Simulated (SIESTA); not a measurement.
A short convergence ladder for Rh (Fm-3m, 1 atom in the cell)

```
Rh
1.0
    0.00000     1.90950     1.90950
    1.90950     0.00000     1.90950
    1.90950     1.90950     0.00000
Rh
1
Direct
  0.00000   0.00000   0.00000
```

Base method: GGA PBE, numerical atomic orbitals DZP, PseudoDojo PBE standard norm-conserving potentials (rewritten from UPF to PSML) (SIESTA).

Base settings: XC.functional = GGA; XC.authors = PBE; potentials = PseudoDojo PBE standard; PAO.BasisSize = DZP; PAO.EnergyShift = 0.01 Ry; MeshCutoff = 350 Ry; kgrid.MonkhorstPack = 7 7 7; OccupationFunction = FD; ElectronicTemperature = 0.1 eV; MaxSCFIterations = 150.

Core times come from one kind of shared machine, to one figure; runs under 30 s give none.

**The size of a vacancy's supercell**

On Rh (Fm-3m, 2 atoms in the cell), and larger cells.

Steps: 2 x 1 x 1 supercell, one Rh atom taken out, nothing relaxed; 2 x 2 x 1 supercell, one Rh atom taken out, nothing relaxed; and so on, with the mesh thinned only roughly in proportion (7 points along an axis become 4 when it is doubled and 3 when it is tripled). The steps therefore mix the effect of cell size with that of a coarse, changing mesh.

Only quantities that move along the ladder and can be compared are tabulated.

| atoms | unrelaxed vacancy energy (eV) | core time / last (rough) |
|---|---|---|
| 2 | 2.080 | – |
| 4 | 2.277 | – |
| 8 | 2.099 | 0.3 |
| 12 | 2.101 | 0.6 |
| 18 | 2.217 | 1 |

Smallest size that holds the unrelaxed vacancy energy within 0.1 eV: not settled: the last two steps still differ by 0.12 eV, over half the tolerance, so the ladder does not show it.

On the base run: the starting cell has typed, rounded lattice constants, without a prior relaxation at this level. Its lattice was rescaled by up to half a per cent. Spin polarisation is off. Values carry the incompleteness of an atom-centred basis. Without a gap this mesh is coarse (it stands for a supercell whose shortest vector is 19 Å).
